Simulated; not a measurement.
The slab is wurtzite AlN(10-10), 3x2 cell, 3 double layers, lowest double layer fixed; cell 9.3 x 10.0 Å; about 6 Å thick over the host's atoms, 24 atoms held. Computed with PBE-D3(BJ) (plane waves to 420 eV, PAW). k mesh 1 x 1 x 1. The slab states were run without spin polarisation. A thicker slab, a larger cell or a denser mesh can move such energies by a tenth of an eV or more. Each barrier is the saddle point's height over the relaxed start (climbing-image NEB, finished by a saddle search where needed); no vibrational corrections are included. The saddle order is not shown. The ends were relaxed from one prepared geometry each.

Structure at the top of the path for: NH3 dissociates at its N-H bond, N on Al and H on N (to an N site 3.2 Å from the first).

```
CELL_PARAMETERS angstrom
      9.32820     0.00000     0.00000
      0.00000     9.95720     0.00000
      0.00000     0.00000    22.50000
ATOMIC_POSITIONS crystal
  N  0.00118 0.18638 0.32117
  Al 0.00049 0.01006 0.31014
  Al 0.16432 0.24712 0.28487
  N  0.16892 0.43651 0.28303
  Al 0.16725 0.99678 0.19985
  N  0.16799 0.18745 0.20280
  Al 0.00061 0.24845 0.16552
  N  0.00167 0.43852 0.16323
  Al 0.00051 0.99485 0.07898
  N  0.00051 0.18549 0.08313
  Al 0.16718 0.26063 0.05499
  N  0.16718 0.43680 0.04444
  N  0.00072 0.68750 0.32057
  Al 0.00151 0.51120 0.30952
  Al 0.16939 0.74342 0.28675
  N  0.16752 0.93621 0.28256
  Al 0.16931 0.49822 0.20158
  N  0.16726 0.68877 0.20271
  Al 0.00069 0.74726 0.16557
  N  0.00040 0.93806 0.16288
  Al 0.00051 0.49485 0.07898
  N  0.00051 0.68549 0.08313
  Al 0.16718 0.76063 0.05499
  N  0.16718 0.93680 0.04444
  N  0.33384 0.18692 0.32247
  Al 0.33384 0.00762 0.31100
  Al 0.50337 0.24712 0.28487
  N  0.49877 0.43651 0.28303
  Al 0.50043 0.99678 0.19985
  N  0.49970 0.18745 0.20280
  Al 0.33384 0.24875 0.16510
  N  0.33384 0.43820 0.16269
  Al 0.33385 0.99485 0.07898
  N  0.33384 0.18549 0.08313
  Al 0.50051 0.26063 0.05499
  N  0.50051 0.43680 0.04444
  N  0.33384 0.68752 0.32154
  Al 0.33384 0.50561 0.32321
  Al 0.49829 0.74342 0.28675
  N  0.50016 0.93621 0.28256
  Al 0.49838 0.49822 0.20158
  N  0.50043 0.68877 0.20271
  Al 0.33384 0.74728 0.16555
  N  0.33384 0.93795 0.16276
  Al 0.33385 0.49485 0.07898
  N  0.33384 0.68549 0.08313
  Al 0.50051 0.76063 0.05499
  N  0.50051 0.93680 0.04444
  N  0.66651 0.18639 0.32117
  Al 0.66720 0.01006 0.31014
  Al 0.83384 0.24538 0.28705
  N  0.83384 0.43559 0.28270
  Al 0.83384 0.99792 0.19989
  N  0.83384 0.18836 0.20296
  Al 0.66708 0.24845 0.16552
  N  0.66601 0.43852 0.16323
  Al 0.66718 0.99485 0.07898
  N  0.66718 0.18549 0.08313
  Al 0.83384 0.26063 0.05499
  N  0.83384 0.43680 0.04444
  N  0.66697 0.68750 0.32057
  Al 0.66618 0.51120 0.30952
  Al 0.83384 0.74488 0.28646
  N  0.83384 0.93579 0.28242
  Al 0.83384 0.49749 0.19993
  N  0.83384 0.68800 0.20263
  Al 0.66700 0.74726 0.16557
  N  0.66729 0.93806 0.16288
  Al 0.66718 0.49485 0.07898
  N  0.66718 0.68549 0.08313
  Al 0.83384 0.76063 0.05499
  N  0.83384 0.93680 0.04444
  N  0.33385 0.39348 0.39366
  H  0.24632 0.40012 0.42083
  H  0.33384 0.27671 0.36558
  H  0.42140 0.40011 0.42082
```

The forward barrier is 0.13 eV, the backward barrier is 0.22 eV and the path length comes out as 1.50 Å. The band iterations is 4, the movable images is 5 and the barrier without the D3 term at these geometries comes out as 0.14 eV. The highest plain CHGNet energy over the start along the first path, which was laid between the DFT ends is 0.10 eV and the cost of this run comes out as roughly 9 core-minutes.
